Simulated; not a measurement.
This concerns the formation energy of YScB24 (P4/mmm) from the elements. Reaction: Sc (hcp) + Y (hcp) + 24 B (R-3m) → YScB24 (P4/mmm). Negative: the products are lower in energy. The value is per atom of the solid.

YScB24 (P4/mmm), 26 atoms in the cell; this is a cell from a database of computed structures that this text hasn't matched to a measured one, k-point mesh 6×6×5 on the run's own vectors.
```yaml
crystal:
  lattice:
    - [5.27008, 0.00000, 0.00000]
    - [0.00000, 5.27008, 0.00000]
    - [0.00000, 0.00000, 7.45549]
  atoms:
    - { symbol: Sc, position: [0.00000, 0.00000, 0.00000] }
    - { symbol: Y, position: [0.50000, 0.50000, 0.50000] }
    - { symbol: B, position: [0.16113, 0.50000, 0.00000] }
    - { symbol: B, position: [0.83887, 0.50000, 0.00000] }
    - { symbol: B, position: [0.33055, 0.66945, 0.83186] }
    - { symbol: B, position: [0.66945, 0.33055, 0.16814] }
    - { symbol: B, position: [0.50000, 0.83887, 0.00000] }
    - { symbol: B, position: [0.50000, 0.16113, 0.00000] }
    - { symbol: B, position: [0.33055, 0.66945, 0.16814] }
    - { symbol: B, position: [0.66945, 0.33055, 0.83186] }
    - { symbol: B, position: [0.33055, 0.33055, 0.83186] }
    - { symbol: B, position: [0.66945, 0.66945, 0.16814] }
    - { symbol: B, position: [0.33055, 0.33055, 0.16814] }
    - { symbol: B, position: [0.66945, 0.66945, 0.83186] }
    - { symbol: B, position: [0.66289, 0.00000, 0.50000] }
    - { symbol: B, position: [0.33711, 0.00000, 0.50000] }
    - { symbol: B, position: [0.83168, 0.16832, 0.32937] }
    - { symbol: B, position: [0.16832, 0.83168, 0.67063] }
    - { symbol: B, position: [0.00000, 0.33711, 0.50000] }
    - { symbol: B, position: [0.00000, 0.66289, 0.50000] }
    - { symbol: B, position: [0.83168, 0.16832, 0.67063] }
    - { symbol: B, position: [0.16832, 0.83168, 0.32937] }
    - { symbol: B, position: [0.83168, 0.83168, 0.32937] }
    - { symbol: B, position: [0.16832, 0.16832, 0.67063] }
    - { symbol: B, position: [0.83168, 0.83168, 0.67063] }
    - { symbol: B, position: [0.16832, 0.16832, 0.32937] }
```

Sc (hcp, P6₃/mmc), 2 atoms in the cell, k-point mesh 24×24×12 on the run's own vectors. Conventional cell: a = 3.318 Å, b = 3.318 Å, c = 5.185 Å, α = 90.00°, β = 90.00°, γ = 120.00°.

Y (hcp, P6₃/mmc), 2 atoms in the cell, k-point mesh 24×24×10 on the run's own vectors. Conventional cell: a = 3.652 Å, b = 3.652 Å, c = 5.700 Å, α = 90.00°, β = 90.00°, γ = 120.00°.

B (R-3m), 12 atoms in the cell, k-point mesh 8×8×8 on the run's own vectors. Conventional cell: a = b = 4.899 Å, c = 12.546 Å, α = β = 90.00°, γ = 120.00°.

All numbers come from an electronic-structure code, plane waves with PAW, the program's default PAW set, cutoff 420 eV. The structures are at rest with PBE. Neutral cells; Fermi-Dirac smearing of at most 0.10 eV in the solids, energies taken to zero width. Larger cells are relaxed from a start prepared with the learned potential CHGNet, on a coarser mesh till forces fall under 0.03 eV/Å, which some starts already meet. A dispersion term (D3(BJ), or D4 for r2SCAN) was computed beside these levels and is taken off wherever the name lacks it. Nuclei at rest; no vibrational terms. The structures are the rest points that the relaxations reached, not proven lowest.

### Question
What is the computed value (PBE)?

### Answer
-0.23 eV/atom, for Sc (hcp) + Y (hcp) + 24 B (R-3m) → YScB24 (P4/mmm).
